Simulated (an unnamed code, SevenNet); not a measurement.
For Cs2O (R-3m, No. 166), the machine-learned potential SevenNet-l3i5 (trained on PBE and PBE+U data) gives:

equilibrium lattice constant a: 4.271 Å
c axis length: 20.620 Å

Task: What does PBE-D3(BJ) (plane waves, PAW; the unnamed code) give for the same quantities?

Result: 
- lattice constant a: 4.184 Å (drops by 2.0 %)
- lattice parameter c: 20.068 Å (shrinks by 2.7 %)

Changes are worked out from the printed values.

Unless a cell is named, each level is at its own relaxed cell (SevenNet-l3i5 36.20, PBE-D3(BJ) 33.80 Å³/atom).

The unnamed code's density-functional and Hartree–Fock values are scalar-relativistic unless marked +SOC, with PAW data made under PBE.
